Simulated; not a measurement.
The parent structure is ZnS in the zinc blende structure (space group F-43m, No. 216; a = 5.443 Å). Axes: x, y, z lie along the cube axes.

Modification: compressive biaxial strain of 2.50 % in the plane normal to [001], as in epitaxy on a mismatched substrate; the out-of-plane cell vector and the atoms relax.

Levels (PAW): PBE (420 eV, without spin-orbit coupling); HSE06+SOC (420 eV, with spin-orbit coupling).

The geometry is relaxed with PBE.

- PBE lowest conduction level above the VBM at special points: Γ 2.03 eV; N 3.20 eV; X 3.25 eV
- PBE valence-band top at Γ: 0.00, 0.00, -0.21 eV

### Question
What does HSE06+SOC give at this geometry for the lowest conduction level above the VBM at special points and valence-band top at Γ?

### Answer
The lowest conduction level above the VBM at special points goes from Γ 2.03 eV; N 3.20 eV; X 3.25 eV to Γ 3.23 eV; N 4.41 eV; X 4.20 eV; the valence-band top at Γ (three highest Kramers pairs, from the VBM) changes from 0.00, 0.00, -0.21 eV to 0.00, -0.04, -0.25 eV.

Single points use the geometry relaxed with PBE. The spin-orbit shifts are approximate. The levels and masses belong to the bands next to the band gap. Stability against distortions was not tested. k-point labels follow each cell's own Brillouin zone.
